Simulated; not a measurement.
**WS2 (R3m, No. 160, 3 atoms in the cell; start mp-9813; a measured phase of this formula has another space group)**

The numbers are results of PBE-D3(BJ) (PAW), not measurements.

Cell: relaxed at this level.

```
Quantity                        Result
-------------------------  -----------
interlayer binding energy  34.6 meV/Å²
layer repeat distance          6.042 Å
```

Note: a polar monolayer was run without dipole correction; the relaxation could not lower the start's symmetry, so the cell can be a saddle point above a distorted one.

Spin–orbit coupling is not included.

A start named mp-… is a Materials Project structure, which need not be a measured phase.
